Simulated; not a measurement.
Base system: HfS₂ in the CdI2 type structure (space group P-3m1, No. 164; a = 3.5475 Å, c = 5.5768 Å; layered, stacked along the Cartesian z axis).

Structures relaxed with PBEsol-D3(BJ), no spin-orbit coupling.

Base:

Simulated powder pattern, Cu Kα1, λ = 1.54056 Å (kinematic, ideal powder, no thermal factors, no anomalous dispersion; the 8 strongest lines at most, above 2 %, up to 2θ = 90°):

| 2θ (°) | I/Imax (%) | hkl |
|---|---|---|
| 15.88 | 80 | (001) |
| 29.04 | 41 | (100) |
| 33.27 | 100 | (101) |
| 43.81 | 58 | (012) |
| 51.48 | 24 | (110) |
| 54.22 | 22 | (111) |
| 57.94 | 19 | (013) |
| 62.68 | 17 | (021) |

One thing is altered: every lattice vector is stretched by 0.50 %; the atoms relax in the strained cell.

Problem. Where do the lines fall after the change?

Solution. 
Simulated powder pattern, Cu Kα1, λ = 1.54056 Å (kinematic, ideal powder, no thermal factors, no anomalous dispersion; the 8 strongest lines at most, above 2 %, up to 2θ = 90°):

```tsv
2θ (°)	I/Imax (%)	hkl
15.80	81	(001)
28.89	41	(100)
33.10	100	(101)
43.58	59	(012)
51.20	24	(110)
53.93	22	(111)
57.62	19	(013)
62.33	17	(021)
```

The indices refer to the base's conventional cell; one index is shown for lines that coincide.

Stability against distortions was not tested.
